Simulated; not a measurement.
Be2C: strain along the normal

Be2C (antifluorite, Fm-3m, 6.758 Å³/atom at rest) under an equal strain ε in the (111) plane with the normal axis free, as in a coherent film. PBE in a plane-wave DFT program (PAW, default set), 420 eV, 13×13×13 Γ-centred mesh, Fermi-Dirac smearing 0.05 eV; ions are relaxed within the symmetry of each cell.

Here s stands for strain and y for normal strain.

```csv
strain (%),normal strain (%)
-2.50,?
-1.25,0.36
-0.83,0.24
-0.42,0.12
0.00,0.00
0.42,-0.12
0.83,-0.23
1.25,-0.34
```

The 7 complete rows are fitted with a straight line, y against s. Means: s 0, y 0.004. About the means, the sum of products is -1.3659 and the sum of squares of s is 4.8556; the slope is their ratio. Least squares gives y = 0.004 - 0.2813·s. Residuals (row less fit): 0.004, 0.003, -0.002, -0.004, -0.006, -0.001, 0.008; standard error 0.005 (degrees of freedom: 5). The slope, -0.28, is the elastic response of the normal axis.

**Question.** Estimate the missing y (s = -2.50); what did the run itself give?

**Answer.** y = 0.004 - 0.2813 × (-2.50) = 0.707%. The calculation gives 0.75%, 0.043% above the prediction (3.9 % of the range of y with this row included). The row lies outside the fitted rows, so this is an extrapolation. The residuals of the fitted rows are positive at both ends and negative in the middle, a first sign of the curvature that the straight line leaves out.

One order more, fitted to all 13 runs of the series, follows each within 0.01, so the miss is the next term of a smooth law. Rows are the converged runs of the series near zero and its far end; series whose fitted rows scatter by over a few per cent of the range, as at a crossing or softening among them, aren't shown in this form. Most that stay on the fit to the last digits aren't either.
